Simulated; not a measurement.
Take ZrSe2 in the CdI2 type structure (space group P-3m1, No. 164; layered, stacked along the Cartesian z axis) as the base.

```
CELL_PARAMETERS angstrom
      3.73508     0.00000     0.00000
     -1.86754     3.23467     0.00000
      0.00000     0.00000     6.03154
ATOMIC_POSITIONS crystal
  Zr 0.00000 0.00000 0.00000
  Se 0.33333 0.66667 0.26507
  Se 0.66667 0.33333 0.73493
```

Cartesian axes are those of the cell as printed.

All numbers come from PBE-D3(BJ), PAW, 420 eV (spin-orbit coupling left out).

For the base:

```
Item                             Value
-----------------------------  -------
Shortest interatomic distance  2.684 Å
```

Modification: a pure shear with ε_xz = ε_zx = 0.0143; the atoms relax in the strained cell.

### Question
Estimate the effect on the shortest interatomic distance.

### Answer
The shortest interatomic distance shrinks by 0.0027 Å (2.684 Å → 2.682 Å).

### Question
How does this affect the largest internal atomic displacement?

### Answer
The largest internal atomic displacement is 0.042 Å.

No phonon test of stability was made. The final runs are not spin-polarised.
